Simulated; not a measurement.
A periodic model of liquid or glassy (it is in mid-quench) W$_{16}$Si$_{32}$: The frame is taken from the quench, at a set temperature of 1885 K (mean kinetic temperature of the ramp that ends there 2086 K), run with the CHGNet potential and a short-range wall. The volume is set by the preparation, not predicted. It is a model cell: composition and starting density were chosen by hand, and all elements were melted together. Levels lie close to the Fermi energy in this frame, and no moments were tried. The stretch lasted under a few ps.

```
CELL_PARAMETERS angstrom
      8.97620     0.00000     0.00000
      0.00000     8.97620     0.00000
      0.00000     0.00000     8.97620
ATOMIC_POSITIONS crystal
  W  0.58814 0.54650 0.30523
  W  0.75465 0.83812 0.48887
  W  0.14018 0.69895 0.51257
  W  0.95407 0.12431 0.92875
  W  0.98428 0.82501 0.01824
  W  0.84995 0.16400 0.57611
  W  0.90796 0.63881 0.70826
  W  0.15874 0.28936 0.21663
  W  0.40241 0.50366 0.56854
  W  0.25493 0.26533 0.95186
  W  0.09151 0.40639 0.50262
  W  0.44664 0.97842 0.88918
  W  0.38878 0.26927 0.37549
  W  0.53919 0.01117 0.58790
  W  0.53387 0.86254 0.21945
  W  0.23531 0.59411 0.04756
  Si 0.27384 0.94112 0.30040
  Si 0.66766 0.15002 0.78413
  Si 0.66177 0.31833 0.47830
  Si 0.20175 0.98819 0.03983
  Si 0.05529 0.58331 0.26800
  Si 0.65217 0.09046 0.34809
  Si 0.76139 0.34882 0.11010
  Si 0.41758 0.74710 0.43372
  Si 0.98883 0.94488 0.42788
  Si 0.85960 0.91886 0.76587
  Si 0.66474 0.58699 0.58265
  Si 0.49740 0.63177 0.06464
  Si 0.34528 0.81250 0.65451
  Si 0.72198 0.92873 0.99094
  Si 0.90734 0.29492 0.34295
  Si 0.42383 0.47011 0.86775
  Si 0.21180 0.49175 0.76382
  Si 0.81805 0.61111 0.00218
  Si 0.04013 0.28953 0.71971
  Si 0.77678 0.79203 0.21763
  Si 0.58488 0.77012 0.75425
  Si 0.76790 0.39910 0.78283
  Si 0.85779 0.59676 0.42607
  Si 0.54712 0.10975 0.07965
  Si 0.15022 0.14794 0.47712
  Si 0.44336 0.36400 0.11972
  Si 0.27679 0.52890 0.32482
  Si 0.01156 0.42849 0.01897
  Si 0.89468 0.07850 0.17187
  Si 0.41633 0.26011 0.69922
  Si 0.19547 0.04480 0.76573
  Si 0.12422 0.75426 0.81179
```

Level of theory: PBE, scalar-relativistic without spin-orbit coupling (plane waves to 420 eV, PAW). Sampling: one k-point at (1/4, 1/4, 1/4); Fermi-Dirac width 0.1 eV; no spin polarisation. One k-point is coarse where levels lie close to the Fermi energy, as here: forces can move by some tenths of an eV/Å on a denser mesh.

### Question
What static pressure (without the ions' kinetic part) does the frame have on this sampling and cutoff?

### Answer
8.22 GPa

### Question
What forces act on the atoms?

### Answer

| atom | Fx | Fy | Fz |
|---|---|---|---|
| W1 | 0.91 | -0.57 | 0.56 |
| W2 | -0.26 | 1.00 | 1.64 |
| W3 | -0.80 | 1.51 | 0.28 |
| W4 | 0.18 | 1.37 | -2.67 |
| W5 | -1.72 | -0.46 | 1.33 |
| W6 | 0.04 | -1.82 | 0.47 |
| W7 | -1.57 | -0.98 | 0.72 |
| W8 | -0.89 | 0.29 | -0.25 |
| W9 | 1.25 | 1.01 | 1.01 |
| W10 | -0.07 | -0.67 | -3.25 |
| W11 | -0.41 | 1.75 | -0.77 |
| W12 | -0.11 | -1.35 | -1.13 |
| W13 | 1.96 | -1.51 | 2.54 |
| W14 | -1.92 | 0.33 | -1.18 |
| W15 | -2.60 | 2.01 | 0.08 |
| W16 | -2.66 | -0.04 | -0.82 |
| Si17 | -0.97 | 0.45 | 0.13 |
| Si18 | -0.23 | 0.43 | 1.52 |
| Si19 | -1.85 | 1.35 | -0.16 |
| Si20 | 0.49 | 0.60 | 0.94 |
| Si21 | -2.29 | 1.43 | -2.62 |
| Si22 | 0.67 | -0.23 | -1.15 |
| Si23 | -0.70 | -0.30 | 0.01 |
| Si24 | 1.26 | 0.28 | -1.31 |
| Si25 | 1.35 | 0.34 | -0.97 |
| Si26 | 0.43 | -0.44 | -1.49 |
| Si27 | -1.36 | -0.86 | 1.14 |
| Si28 | 1.59 | 1.28 | -1.27 |
| Si29 | -1.04 | 0.93 | 2.40 |
| Si30 | -0.58 | -0.15 | -0.43 |
| Si31 | -1.18 | -0.12 | -1.27 |
| Si32 | 3.76 | 0.34 | 0.11 |
| Si33 | -3.92 | 0.89 | -0.76 |
| Si34 | -1.29 | -1.35 | -0.55 |
| Si35 | 0.34 | -0.46 | 3.29 |
| Si36 | 3.25 | -1.50 | 0.37 |
| Si37 | 1.35 | -0.01 | 0.35 |
| Si38 | -0.09 | -0.53 | 0.00 |
| Si39 | 1.47 | -1.67 | -1.25 |
| Si40 | 0.13 | 3.04 | 2.19 |
| Si41 | 0.38 | -1.83 | 1.57 |
| Si42 | 1.20 | -0.24 | 1.41 |
| Si43 | 3.48 | -0.89 | -0.43 |
| Si44 | 0.06 | -0.94 | -0.94 |
| Si45 | 0.33 | -0.27 | 2.89 |
| Si46 | -0.24 | -1.72 | -0.35 |
| Si47 | -0.05 | 0.47 | -1.04 |
| Si48 | 2.93 | -0.17 | -0.89 |
(forces in eV/Å)
